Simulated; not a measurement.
Double-hcp La was calculated with PBEsol (plane waves, PAW).

Numerical settings: plane-wave cutoff 520 eV, 18×18×6 k mesh (along the axes of the cell as run), Fermi–Dirac smearing of 0.036 eV (width chosen automatically), scalar-relativistic PAW data made under PBE.

Computed at the level's own relaxed cell.

```xyz
4
Lattice="3.6579 0.0000 0.0000 -1.8290 3.1679 0.0000 0.0000 0.0000 11.7236" Properties=species:S:1:pos:R:3 pbc="T T T"
La     0.0000     0.0000     0.0000
La     0.0000     0.0000     5.8618
La     1.8290     1.0560     8.7927
La     0.0000     2.1119     2.9309
```

### Question
Give the elastic tensor (Voigt notation, GPa, ions relaxed, in the Cartesian axes of the cell as printed).

### Answer

```
   56.2    15.7     8.5     0.0     0.0     0.0
   15.7    56.2     8.5     0.0     0.0     0.0
    8.5     8.5    62.6     0.0     0.0     0.0
    0.0     0.0     0.0    16.5     0.0     0.0
    0.0     0.0     0.0     0.0    16.5     0.0
    0.0     0.0     0.0     0.0     0.0    20.2
```

The computed numbers hold no vibrational or temperature effects.
